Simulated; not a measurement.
## CsPbCl3: pressure series

Base system: CsPbCl₃ in the cubic perovskite structure (space group Pm-3m, No. 221).

```
CELL_PARAMETERS angstrom
      5.73560     0.00000     0.00000
      0.00000     5.73560     0.00000
      0.00000     0.00000     5.73560
ATOMIC_POSITIONS crystal
  Cs 0.00000 0.00000 0.00000
  Pb 0.50000 0.50000 0.50000
  Cl 0.00000 0.50000 0.50000
  Cl 0.50000 0.50000 0.00000
  Cl 0.50000 0.00000 0.50000
```

Cell and atoms are relaxed at each pressure.

Computed with an electronic-structure code, PBE, PAW, cutoff 420 eV, no spin-orbit coupling.

Computed cases, in order: pressure −2 GPa; pressure −1 GPa; 0 GPa (base); pressure 3 GPa; pressure 7 GPa; pressure 15 GPa; pressure 30 GPa; pressure 50 GPa; pressure 75 GPa; pressure 100 GPa.

Question: Between which two neighbouring cases does the band gap open or close?

Answer: Between pressure 15 GPa (0.33 eV) and pressure 30 GPa (zero). The whole series: pressure −2 GPa: 2.55 eV; pressure −1 GPa: 2.38 eV; 0 GPa (base): 2.21 eV; pressure 3 GPa: 1.75 eV; pressure 7 GPa: 1.22 eV; pressure 15 GPa: 0.33 eV; pressure 30 GPa: zero; pressure 50 GPa: zero; pressure 75 GPa: zero; pressure 100 GPa: zero.

The mesh was chosen for an insulator and is coarse for the gapless case. With Pb present, leaving out spin-orbit coupling can change the band edges. Load acts through the strain it causes; cell and atoms are relaxed under it. Whether these cells are dynamically stable was not tested. No other phases were tried under pressure. All final runs are without spin polarisation. Many cubic perovskites are stable only at high temperature; tilts and polar distortions were not tested. This is not the structure that CsPbCl3 has at room temperature and ambient pressure. A zero or small gap of CsPbCl3 under pressure 30 GPa and CsPbCl3 under pressure 50 GPa can be the functional's error rather than a property of the material.
